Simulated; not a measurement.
Consider this model of molten Hf18O37H2. The frame is taken from the liquid, at a set temperature of 3300 K (mean kinetic temperature of the stretch 3251 K), run with the CHGNet potential and a short-range wall. O atoms were pushed apart under 1.9 Å during the dynamics, to hinder bonds among them. The volume is set by the preparation, not predicted. It is a model cell: composition and starting density were chosen by hand, and all elements were melted together. The stretch lasted under a few ps.

```
CELL_PARAMETERS angstrom
      8.97223     0.00000     0.00000
      0.00000     8.97223     0.00000
      0.00000     0.00000     8.97223
ATOMIC_POSITIONS crystal
  Hf 0.48364 0.52069 0.55644
  Hf 0.63235 0.71798 0.84313
  Hf 0.51116 0.99851 0.61521
  Hf 0.90305 0.42579 0.95465
  Hf 0.31358 0.08893 0.28449
  Hf 0.40687 0.68687 0.25742
  Hf 0.61522 0.35342 0.24229
  Hf 0.69334 0.11604 0.88347
  Hf 0.03630 0.82783 0.21843
  Hf 0.39198 0.37286 0.93059
  Hf 0.77198 0.22666 0.50136
  Hf 0.88496 0.59934 0.61667
  Hf 0.07981 0.06879 0.94299
  Hf 0.25688 0.68742 0.79441
  Hf 0.16037 0.35705 0.58946
  Hf 0.10394 0.95622 0.54551
  Hf 0.89033 0.55542 0.31822
  Hf 0.72147 0.83515 0.36909
  O  0.70881 0.34728 0.99492
  O  0.20541 0.72367 0.20223
  O  0.37539 0.47918 0.37303
  O  0.72710 0.05035 0.65641
  O  0.03048 0.53614 0.46923
  O  0.30325 0.61444 0.59823
  O  0.01622 0.17717 0.53169
  O  0.00136 0.55238 0.15115
  O  0.31709 0.36441 0.74312
  O  0.82242 0.74275 0.18996
  O  0.01024 0.76755 0.65673
  O  0.64400 0.05173 0.37139
  O  0.61699 0.56122 0.20202
  O  0.30649 0.57843 0.97564
  O  0.22814 0.89967 0.97015
  O  0.52252 0.76217 0.42708
  O  0.33585 0.13653 0.51215
  O  0.84537 0.33260 0.27565
  O  0.63106 0.92736 0.96076
  O  0.45158 0.80475 0.74677
  O  0.30316 0.86269 0.41423
  O  0.76570 0.34851 0.67504
  O  0.11954 0.09095 0.23664
  O  0.92909 0.90734 0.03723
  O  0.56691 0.51421 0.76595
  O  0.47505 0.10419 0.78034
  O  0.42684 0.90294 0.14319
  O  0.70122 0.78081 0.63912
  O  0.21051 0.24463 0.98343
  O  0.72095 0.58060 0.47081
  O  0.21553 0.98030 0.71952
  O  0.45954 0.24734 0.16297
  O  0.93547 0.19092 0.87889
  O  0.82703 0.62548 0.89731
  O  0.92395 0.93735 0.40655
  O  0.56091 0.31129 0.45686
  O  0.01973 0.45390 0.73416
  H  0.49256 0.88965 0.03607
  H  0.24029 0.94844 0.82537
```

The numbers are results of PBE, scalar-relativistic without spin-orbit coupling (plane waves to 420 eV, PAW), not measurements. Sampling: the zone centre alone; Fermi-Dirac width 0.1 eV; no spin polarisation.

**Question.** What static pressure (without the ions' kinetic part) does the frame have on this sampling and cutoff?

**Answer.** 8.44 GPa

**Question.** Predict the force on each atom.

**Answer.** 
```tsv
atom	Fx	Fy	Fz
Hf1	5.27	-0.38	-1.11
Hf2	1.55	1.01	-0.53
Hf3	-1.74	-3.02	-4.33
Hf4	1.77	1.38	-0.26
Hf5	6.11	-1.92	0.15
Hf6	-0.88	0.66	-0.45
Hf7	1.04	1.08	0.70
Hf8	0.53	0.45	-1.93
Hf9	-2.91	5.08	-3.86
Hf10	0.22	-1.19	3.96
Hf11	1.24	-1.93	1.04
Hf12	-2.55	0.41	7.76
Hf13	4.53	-4.80	4.28
Hf14	-1.00	3.95	1.29
Hf15	-0.94	-0.44	-1.53
Hf16	0.29	-0.21	-2.85
Hf17	-3.90	-3.80	-5.23
Hf18	-1.31	2.55	0.19
O19	-2.22	-2.34	0.40
O20	1.48	-2.69	-0.36
O21	-1.52	0.39	-2.04
O22	0.35	1.56	1.20
O23	3.61	-1.60	1.09
O24	-3.60	0.04	0.82
O25	1.24	1.55	1.13
O26	1.78	-2.25	-5.49
O27	-1.24	-0.22	-4.27
O28	-1.16	0.34	4.02
O29	2.65	1.96	0.25
O30	0.09	-0.80	0.83
O31	-1.62	1.33	-1.25
O32	1.38	-1.50	-0.36
O33	-0.66	-1.53	-2.42
O34	0.68	-1.17	1.07
O35	-1.44	0.54	-1.43
O36	-1.01	-0.30	1.77
O37	0.73	-0.63	-0.54
O38	-2.58	0.08	0.22
O39	-3.60	3.08	0.63
O40	0.89	0.42	-0.36
O41	-2.75	-1.11	-1.20
O42	2.45	3.00	-0.87
O43	-1.49	0.28	2.27
O44	1.16	3.88	4.75
O45	2.09	-1.02	-0.03
O46	1.28	-0.72	1.39
O47	1.01	1.36	-0.08
O48	0.12	-0.74	-0.99
O49	-0.30	1.15	1.07
O50	-3.43	-2.07	-2.85
O51	-6.03	3.44	-1.70
O52	0.90	-1.36	-1.19
O53	0.16	-2.19	-0.14
O54	1.67	0.26	0.93
O55	1.73	-0.36	1.58
H56	-1.27	1.71	2.77
H57	1.16	-0.66	2.07
```
(forces in eV/Å)
